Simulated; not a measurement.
Antifluorite K2Se, treated with PBEsol (plane waves, PAW).

Run with plane-wave cutoff 520 eV, 8×8×8 k mesh, Fermi–Dirac smearing 0.01 eV, scalar-relativistic PAW data made under PBE.

Cell (relaxed at this level):

```cif
data_K2Se
_chemical_formula_sum 'K2 Se1'
_space_group_name_H-M_alt 'P 1'
_space_group_IT_number 1
_cell_length_a 5.38107
_cell_length_b 5.38107
_cell_length_c 5.38107
_cell_angle_alpha 60.000
_cell_angle_beta 60.000
_cell_angle_gamma 60.000
loop_
_space_group_symop_operation_xyz
  'x, y, z'
loop_
_atom_site_label
_atom_site_type_symbol
_atom_site_fract_x
_atom_site_fract_y
_atom_site_fract_z
_atom_site_occupancy
K1 K 0.25000 0.25000 0.25000 1
K2 K 0.75000 0.75000 0.75000 1
Se1 Se 0.00000 0.00000 0.00000 1
```

Q: Give the computed band gap and smallest direct gap on the k points sampled.

A: 
- band gap = 2.11 eV (indirect)
- smallest direct gap on the k points sampled = 2.27 eV

Spin–orbit coupling is not included.

The result took about 13 core-seconds (a rough figure).

The program is a quantum-chemistry and plane-wave code.
